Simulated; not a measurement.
A relaxation of cell and atoms of ZnSe (F-43m, 2 atoms in the cell) with the program.

Level of theory: LDA (PW92), default PAW files made with PBE (plane waves).

The change in words: atoms on their sites; basis.ecutwfc: 30.9 Ry → 46.3 Ry; relax: default → cell and atoms. Reference geometry:
```
ZnSe
1.0
    0.00000     2.82083     2.82083
    2.82083     0.00000     2.82083
    2.82083     2.82083     0.00000
Zn Se
1 1
Cartesian
  0.02887   0.02887   0.02887
  1.41041   1.41041   1.41041
```

Reference input (self-consistent single point, DFT, LDA (PW92), plane waves, default PAW files made with PBE): basis.ecutwfc = 30.9 Ry; kpoints.mp_grid.grid = 8 8 8; hamiltonian.xc = lda; hamiltonian.pseudopotentials = {kind: paw} (the program's default PAW files); scf.occupations.method = fermi_dirac; scf.occupations.width = 0.0007 Ry. This run's input differs from it in these lines:

Input:
```diff
@@ -6,6 +6,6 @@
   atoms:
-    - { symbol: Zn, position_ang: [0.02886832, 0.02886832, 0.02886832] }
+    - { symbol: Zn, position_ang: [0.00000000, 0.00000000, 0.00000000] }
     - { symbol: Se, position_ang: [1.41041250, 1.41041250, 1.41041250] }
 basis:
-  ecutwfc: 30.9 Ry
+  ecutwfc: 46.3 Ry
 kpoints:
@@ -17,2 +17,4 @@
   occupations: { method: fermi_dirac, width: 0.0007 Ry }
+relax:
+  cell: {}
 output:
```

Output (repeated stretches shortened):

```
   [... SCF lines of the steps left out ...]
relax step   1: F+E_penalty+E_count = -8630.83809178 eV  Δ(F+E_penalty+E_count) = +0.000e0 eV  max|allowed force component| = 1.596e-16 eV/Å  Δτ_max = 0.0000 Å  P = -2.609 GPa  Ω = 44.891 Å³  (6 SCF iters, dr2 threshold 1.00e-7 eV, accepted)
relax step   2: F+E_penalty+E_count = -8630.85208473 eV  Δ(F+E_penalty+E_count) = -1.399e-2 eV  max|allowed force component| = 7.112e-17 eV/Å  Δτ_max = 0.0000 Å  P = -0.681 GPa  Ω = 43.558 Å³  energy of the carried Pulay correction = +8.072e-5 eV  [...]
relax step   3: F+E_penalty+E_count = -8630.85301092 eV  Δ(F+E_penalty+E_count) = -9.262e-4 eV  max|allowed force component| = 3.469e-17 eV/Å  Δτ_max = 0.0000 Å  P = +0.051 GPa  Ω = 43.106 Å³  energy of the carried Pulay correction = +1.090e-4 eV  [...]
relax step   4: F+E_penalty+E_count = -8630.85301404 eV  Δ(F+E_penalty+E_count) = -3.114e-6 eV  max|allowed force component| = 8.095e-17 eV/Å  Δτ_max = 0.0000 Å  P = +0.001 GPa  Ω = 43.136 Å³  energy of the carried Pulay correction = +1.071e-4 eV  [...]
relax step   5: F+E_penalty+E_count = -8630.85291147 eV  Δ(F+E_penalty+E_count) = +1.026e-4 eV  max|allowed force component| = 6.129e-17 eV/Å  Δτ_max = 0.0000 Å  P = +0.000 GPa  Ω = 43.136 Å³  stress off target by 1.88e-4 GPa  SCF on the basis [...]
basis re-selected at this cell: Δ(F+E_penalty+E_count) = +1.026e-4 eV, ΔP = -0.001 GPa vs the last step
the relaxation is at rest under the 24 symmetry operations that the run kept from its start: a minimum is not shown …
Stability not checked: this state was not tested for a lower state beside it, because too few of the mixer's solves of this state at the end of the SCF gave a …
Free energy (F): -8630.852911 eV
Internal energy: -8630.852911 eV  (E = F + TS)
   [... lines left out ...]
Fermi energy:    7.840368 eV
   [... lines left out ...]
to start a new deck from the relaxed geometry:
  cell:  # Å, volume = 43.1364 Å³
    - [9.360970715516835e-34, 2.783585853840438, 2.783585853840438]
    - [2.783585853840438, 5.3978209645024785e-33, 2.783585853840438]
    - [2.783585853840438, 2.783585853840438, 3.945639934023437e-33]
  atoms:
    - { symbol: Zn, position: [-6.2656916305703815e-34, 7.403615195713696e-34, 6.9911179033492445e-34] }
    - { symbol: Se, position: [0.25, 0.25, 0.25] }
```

The run converged. 

Summary of the result:
```
Item                                                                               Result
------------------------------------------------  ---------------------------------------
Free energy E − TS (on the zero of these files)                             -8630.8529 eV
Top of the valence band (on the code's own zero)                                  7.21 eV
Gap on the k-point mesh                                                           1.25 eV
Pressure                                                                         0.00 GPa
Final cell                                        a = b = c = 3.937 Å, α = β = γ = 60.00°
Final volume per atom                                                            21.57 Å³
Relaxation steps                                                                        5
```

The starting cell has typed, rounded lattice constants, without a prior relaxation at this level. Its lattice was rescaled by up to half a per cent. The relaxation keeps the symmetry of its start, so its end need not be a minimum. The program's pressure includes its estimate of the finite-basis (Pulay) stress.
